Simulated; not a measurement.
# F on the 1x1 (111) surface of fluorite (cut with top plane F), one in a 2x2 cell, started at the site 'over F at depth 1.6 Å'

Host crystal: fluorite, with a band gap (PBE, scalar-relativistic without spin-orbit coupling).

The numbers are results of HSE06, at the PBE geometry and the start's symmetry (plane waves to 420 eV, PAW), not measurements.

Set-up: 37 atoms, 8.0 Å thick at the start under the adsorbate (thin: gaps and levels are the slab's own); mesh 3x3x1; 0.01 eV smearing; dipole correction on; single point; on the structure that PBE left under its start's symmetry; spin-polarised, ending with about 1.0 μB a cell; orders that need a larger cell were not tried, no spin-orbit, no U, no dispersion correction. The program's check for a lower electronic state was not made. It is one chosen start, not shown to be the lowest state of the adsorbate.

The adsorption energy against ½ F2(g) at the same level is 0.91 eV, the gap of the slab on its k-mesh is 1.81 eV and the highest filled level below the top vacuum level comes out as 9.34 eV. The change of the step from the bottom to the top vacuum level, against the clean slab is -0.22 eV, the height of the binding atom over the mean of the host atoms within 0.3 Å of the top one comes out as 1.048 Å and the magnetic moment of the cell comes out as 1.00 μB. The nearest host atoms of the binding atom is F at 2.55 Å, F at 2.55 Å, F at 2.55 Å.

A negative adsorption energy means that the adsorbate is more stable on the surface than in its reference.
